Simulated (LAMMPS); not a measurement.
LAMMPS 22 Jul 2025, classical MD, SNAP (Cu_Zuo_JPCA2020.snapcoeff): Cu, 6912 atoms.

- potential = SNAP, Cu_Zuo_JPCA2020.snapcoeff Cu_Zuo_JPCA2020.snapparam
- copies of the repeat unit = 12×12×12
- shape (slab and sphere leave vacuum in the box) = bulk
- temperature = 800 K
- neighbor skin = 2 Å
- neigh_modify = every 1 delay 0 check yes
- thermo = 10
- newton = on (default)
- atom_modify sort (bins of 2 Å where set) = 1000 (default)
- comm_style = brick (default)
- box = 43.4 × 43.4 × 43.4 Å
- start = generated fcc lattice, warmed in an untimed run
- compared values = energy and forces of the first step, drift over the run

It runs on a single node (Arm Neoverse V2, 96 cores on 1 socket, no SMT, 1 L3 cache group).

Wall times, medians of two to five repeats, each run alone on the node (launch to exit). Processes are pinned to neighbouring cores unless said otherwise. Build: PyPI wheel: MPICH, OPENMP and OPT packages. Other compilers and libraries give other times. Scratch files lie in a memory file system. A preparatory run goes ahead and isn't timed.

First run (48 ranks, task = MD, nve, steps = 80, timestep = 1 fs):

```
Loop time of 1.75151 on 48 procs for 80 steps with 6912 atoms

Performance: 3.946 ns/day, 6.082 hours/ns, 45.675 timesteps/s, 315.705 katom-step/s
95.4% CPU use with 48 MPI tasks x 1 OpenMP threads

MPI task timing breakdown:
Section |  min time  |  avg time  |  max time  |%varavg| %total
---------------------------------------------------------------
Pair    | 1.4979     | 1.6273     | 1.7478     |   4.5 | 92.91
Neigh   | 0          | 0          | 0          |   0.0 |  0.00
Comm    | 0.0030096  | 0.11965    | 0.25282    |  17.0 |  6.83
Output  | 0.00013376 | 0.00077078 | 0.0026203  |   0.0 |  0.04
Modify  | 9.0043e-05 | 9.946e-05  | 0.00011351 |   0.0 |  0.01
Other   |            | 0.003706   |            |       |  0.21

Nlocal:            144 ave         157 max         132 min
Histogram: 1 3 7 9 5 7 7 6 0 3
Nghost:           1123 ave        1135 max        1110 min
Histogram: 3 0 6 5 9 4 10 4 6 1
Neighs:              0 ave           0 max           0 min
Histogram: 48 0 0 0 0 0 0 0 0 0
FullNghs:      11362.8 ave       12442 max       10391 min
Histogram: 1 6 4 10 4 8 6 6 2 1

Total # of neighbors = 545414
Ave neighs/atom = 78.908275
Neighbor list builds = 0
Dangerous builds = 0
```

Second run:

```
Loop time of 7.00131 on 48 procs for 320 steps with 6912 atoms

Performance: 0.987 ns/day, 24.310 hours/ns, 45.706 timesteps/s, 315.918 katom-step/s
95.5% CPU use with 48 MPI tasks x 1 OpenMP threads

MPI task timing breakdown:
Section |  min time  |  avg time  |  max time  |%varavg| %total
---------------------------------------------------------------
Pair    | 5.9898     | 6.5053     | 6.9873     |   9.1 | 92.92
Neigh   | 0          | 0          | 0          |   0.0 |  0.00
Comm    | 0.011677   | 0.47693    | 1.0088     |  34.2 |  6.81
Output  | 0.00052605 | 0.0031106  | 0.010641   |   7.7 |  0.04
Modify  | 0.00034703 | 0.00038298 | 0.00042997 |   0.0 |  0.01
Other   |            | 0.01561    |            |       |  0.22

Nlocal:            144 ave         157 max         132 min
Histogram: 1 3 7 9 5 7 7 6 0 3
Nghost:           1123 ave        1135 max        1110 min
Histogram: 3 0 6 5 9 4 10 4 6 1
Neighs:              0 ave           0 max           0 min
Histogram: 48 0 0 0 0 0 0 0 0 0
FullNghs:      11362.8 ave       12442 max       10391 min
Histogram: 1 6 4 10 4 8 6 6 2 1

Total # of neighbors = 545414
Ave neighs/atom = 78.908275
Neighbor list builds = 0
Dangerous builds = 0
```

**Question.** Both blocks come from the same system on the same machine. Read off the logs, from the step counts and the rates in ns/day and timesteps/s, which change was made from the first run to the second.
A. task = MD, langevin
B. task = MD, npt
C. steps = 26, timestep = 3 fs
D. steps = 320, timestep = 0.25 fs

**Answer.** D, steps = 320, timestep = 0.25 fs. The largest move is in pair forces (Pair): 1.6 s to 6.5 s. The steps go from 80 to 320. The other changes gave 0.80 s (steps = 26, timestep = 3 fs), 2.0 s (task = MD, npt), 2.0 s (task = MD, langevin), against 7.2 s here and 2.0 s at first.
